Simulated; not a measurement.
**BeS, response to strain**

Start from BeS in the zinc blende structure (space group F-43m, No. 216; a = 4.876 Å). Axes: x, y, z lie along the cube axes.

Strains are applied to the cell and any free atomic positions relax.

The values are results of PBE (plane waves to 420 eV, PAW, without spin-orbit coupling), not measurements.

Notes on the quantities. energy relative to the base: free energy F.

| change | energy relative to the base | smallest direct gap | shortest interatomic distance |
|---|---|---|---|
| base | 0 meV/atom | 5.61 eV | 2.111 Å |
| tensor shear ε_xy = +1.43 % | +3.0 meV/atom | 5.34 eV | 2.100 Å |
| tensor shear ε_xy = +0.86 % | +1.1 meV/atom | 5.47 eV | ? |
| tensor shear ε_xy = +0.57 % | +0.5 meV/atom | 5.52 eV | 2.107 Å |
| tensor shear ε_xy = +0.29 % | +0.1 meV/atom | 5.57 eV | 2.109 Å |
| tensor shear ε_xy = +2.00 % | +6.0 meV/atom | 5.19 eV | 2.095 Å |
| tensor shear ε_xy = +1.14 % | ? | 5.41 eV | 2.102 Å |
| tensor shear ε_xy = +1.71 % | +4.4 meV/atom | 5.27 eV | 2.097 Å |

Question: Complete the table.

Answer: 
- tensor shear ε_xy = +0.86 %, shortest interatomic distance: 2.104 Å
- tensor shear ε_xy = +1.14 %, energy relative to the base: +1.9 meV/atom

No phonon test of stability was made.

The program is a first-principles code.
